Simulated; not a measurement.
Base system: GaCuSe2 in the chalcopyrite structure (space group I-42d, No. 122).

```yaml
crystal:
  lattice:
    - [-2.83588, 2.83588, 5.63132]
    - [2.83588, -2.83588, 5.63132]
    - [2.83588, 2.83588, -5.63132]
  atoms:
    - { symbol: Ga, position: [0.50000, 0.50000, 0.00000] }
    - { symbol: Ga, position: [0.25000, 0.75000, 0.50000] }
    - { symbol: Cu, position: [0.00000, 0.00000, 0.00000] }
    - { symbol: Cu, position: [0.75000, 0.25000, 0.50000] }
    - { symbol: Se, position: [0.87500, 0.88122, 0.50622] }
    - { symbol: Se, position: [0.11878, 0.62500, 0.99378] }
    - { symbol: Se, position: [0.37500, 0.36878, 0.49378] }
    - { symbol: Se, position: [0.63122, 0.12500, 0.00622] }
```

Cartesian axes are those of the cell as printed.

All numbers come from PBE/PAW, no SOC.

Base values:

Shortest interatomic distance: 2.430 Å
Pressure: 0.0 GPa

Perturbation: the cell is stretched by 1.50 % along x with no lateral relaxation, atoms relaxed at fixed cell.

Q: What does the calculation give for the shortest interatomic distance after the change?

A: The shortest interatomic distance rises by 0.0136 Å to 2.443 Å.

Q: How does this affect the energy relative to the base?

A: The energy increases by 1.3 meV/atom.

Q: Estimate the effect on the pressure.

A: The pressure (mean of the normal stresses, compression positive) goes from zero to -0.9 GPa.

The cells carry an imposed strain or load. Stability against distortions was not tested. The final runs are not spin-polarised.
